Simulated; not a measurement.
Start of a relaxation of fcc Al (1 1 1) on zinc-blende InAs (1 1 0) (film strained to the substrate, started from cuts of the bulks and a machine-learned relaxation), prepared with a machine-learned potential:

```
CELL_PARAMETERS angstrom
      7.57588     0.00000    -0.00595
     -7.57588    10.71392    -0.00467
     -4.64769     4.73902    22.75937
ATOMIC_POSITIONS crystal
  As 0.33390 0.51496 0.05098
  As 0.28894 0.84757 0.02819
  As 0.13347 0.14490 0.03100
  As 0.80710 0.44664 0.14031
  As 0.87218 0.78980 0.15645
  As 0.79973 0.10868 0.14523
  As 0.36155 0.07961 0.24990
  As 0.32520 0.40171 0.23933
  As 0.34974 0.73616 0.24354
  As 0.87464 0.03365 0.34017
  As 0.86234 0.36621 0.34098
  As 0.86762 0.69570 0.34096
  As 0.39012 0.65234 0.43905
  As 0.38677 0.98334 0.44206
  As 0.34827 0.30585 0.44436
  As 0.85118 0.61363 0.54905
  As 0.77182 0.89168 0.56116
  As 0.73107 0.24446 0.56044
  In 0.07506 0.03686 0.15994
  In 0.05495 0.36113 0.14039
  In 0.09273 0.69320 0.14495
  In 0.48266 0.36598 0.06026
  In 0.63406 0.76600 0.05719
  In 0.49249 0.08699 0.06154
  In 0.12582 0.61659 0.34215
  In 0.12276 0.94543 0.34530
  In 0.11969 0.28649 0.34083
  In 0.59372 0.98583 0.24628
  In 0.60063 0.33415 0.24240
  In 0.59328 0.64800 0.24439
  In 0.10329 0.24949 0.53199
  In 0.14065 0.56052 0.52986
  In 0.11879 0.88622 0.52861
  In 0.61999 0.55740 0.43269
  In 0.63893 0.90437 0.43411
  In 0.61131 0.23651 0.43299
  Al 0.73106 0.08259 0.64745
  Al 0.45184 0.18036 0.63230
  Al 0.20418 0.27715 0.65076
  Al 0.91907 0.35832 0.64600
  Al 0.63573 0.45703 0.63862
  Al 0.35800 0.53757 0.64291
  Al 0.10509 0.65180 0.64105
  Al 0.80441 0.72748 0.64333
  Al 0.53986 0.82694 0.64378
  Al 0.27694 0.90944 0.64757
  Al 0.01554 0.01595 0.64076
  Al 0.81625 0.81717 0.74071
  Al 0.52633 0.88940 0.74980
  Al 0.26850 0.98879 0.74270
  Al 0.00160 0.07841 0.74671
  Al 0.72054 0.16165 0.74280
  Al 0.46264 0.24897 0.74199
  Al 0.16887 0.35242 0.74778
  Al 0.90532 0.45232 0.73778
  Al 0.62163 0.52367 0.74160
  Al 0.36016 0.62232 0.74135
  Al 0.07166 0.71514 0.74418
  Al 0.88302 0.51680 0.84401
  Al 0.63217 0.62082 0.83806
  Al 0.33679 0.68848 0.84688
  Al 0.07872 0.79059 0.84539
  Al 0.79357 0.87810 0.84433
  Al 0.53552 0.97940 0.84689
  Al 0.25173 0.05235 0.84673
  Al 0.98411 0.15441 0.84526
  Al 0.72166 0.24935 0.84264
  Al 0.43899 0.32398 0.83832
  Al 0.15975 0.43461 0.84370
  Al 0.97618 0.24001 0.94638
  Al 0.70668 0.32289 0.94587
  Al 0.44227 0.41893 0.92979
  Al 0.14110 0.49916 0.95146
  Al 0.88029 0.59229 0.94454
  Al 0.60200 0.67415 0.94703
  Al 0.34539 0.78436 0.94326
  Al 0.03974 0.86084 0.94567
  Al 0.80290 0.96298 0.94577
  Al 0.52497 0.05398 0.94664
  Al 0.26409 0.14873 0.93999
```

Level of theory: PBE (plane waves to 420 eV, PAW). No spin–orbit coupling; the runs are not spin-polarised. Its k-point mesh 4×3×1, Fermi–Dirac width 0.05 eV.

Held fixed: cell quantities a, b, gamma; free forces relaxed under 0.04 eV/Å.

Question: What does it relax into, and how much energy is released?

Answer: The energy falls by 2.237 eV, and the end has space group P1.

```
CELL_PARAMETERS angstrom
      7.57510    -0.00068     0.10934
     -7.57610    10.71373     0.02754
     -4.30117     5.05258    22.92828
ATOMIC_POSITIONS crystal
  As 0.31411 0.51873 0.05417
  As 0.29136 0.86005 0.04866
  As 0.25038 0.19376 0.03914
  As 0.81880 0.47370 0.15430
  As 0.80496 0.80694 0.15027
  As 0.80005 0.14153 0.15098
  As 0.30351 0.09466 0.24266
  As 0.31215 0.42713 0.24658
  As 0.30937 0.76002 0.24568
  As 0.80901 0.04597 0.34117
  As 0.80833 0.37657 0.34389
  As 0.81370 0.71201 0.34181
  As 0.32314 0.66444 0.43547
  As 0.30983 0.99640 0.43513
  As 0.30970 0.33096 0.43616
  As 0.81989 0.60902 0.53765
  As 0.80489 0.94631 0.53627
  As 0.77440 0.27114 0.54352
  In 0.04714 0.05840 0.14645
  In 0.06665 0.39147 0.15038
  In 0.05932 0.72627 0.14969
  In 0.60041 0.45416 0.05373
  In 0.56156 0.77668 0.05305
  In 0.55455 0.11954 0.05372
  In 0.06115 0.62785 0.34114
  In 0.05771 0.96294 0.33896
  In 0.05885 0.29588 0.34072
  In 0.55295 0.00920 0.24655
  In 0.55863 0.34172 0.24790
  In 0.55999 0.67673 0.24671
  In 0.06484 0.20871 0.53220
  In 0.10054 0.53967 0.53476
  In 0.08131 0.87187 0.53428
  In 0.57410 0.57942 0.43900
  In 0.56305 0.91402 0.43682
  In 0.55625 0.24398 0.43926
  Al 0.76669 0.08749 0.64393
  Al 0.50233 0.18350 0.63531
  Al 0.23503 0.27257 0.64287
  Al 0.95441 0.35410 0.64792
  Al 0.68060 0.45035 0.63786
  Al 0.40409 0.54088 0.63958
  Al 0.14886 0.63704 0.64552
  Al 0.85198 0.71062 0.64752
  Al 0.59473 0.81648 0.63331
  Al 0.32034 0.90337 0.64181
  Al 0.05493 0.00670 0.64255
  Al 0.83739 0.79655 0.74050
  Al 0.56741 0.88182 0.74431
  Al 0.29236 0.97464 0.74262
  Al 0.02196 0.06914 0.74335
  Al 0.74088 0.15311 0.74274
  Al 0.47251 0.24419 0.74359
  Al 0.20357 0.33791 0.74616
  Al 0.92853 0.42718 0.74389
  Al 0.65651 0.51204 0.74371
  Al 0.38585 0.60624 0.74245
  Al 0.11668 0.70640 0.74369
  Al 0.91060 0.50341 0.84413
  Al 0.64302 0.59417 0.84341
  Al 0.35904 0.67787 0.84415
  Al 0.08571 0.77877 0.84251
  Al 0.81487 0.86876 0.84424
  Al 0.54219 0.95561 0.84397
  Al 0.26699 0.04413 0.84440
  Al 0.99813 0.14029 0.84701
  Al 0.72886 0.23109 0.84532
  Al 0.45130 0.31530 0.84558
  Al 0.18012 0.41054 0.84433
  Al 0.97033 0.20564 0.95247
  Al 0.71327 0.30296 0.94426
  Al 0.43115 0.39331 0.93969
  Al 0.15778 0.47799 0.95318
  Al 0.87854 0.56928 0.94840
  Al 0.61890 0.66452 0.94174
  Al 0.32274 0.74924 0.93855
  Al 0.06208 0.84168 0.95292
  Al 0.78791 0.93291 0.94616
  Al 0.52647 0.03111 0.94345
  Al 0.23909 0.11143 0.94569
```
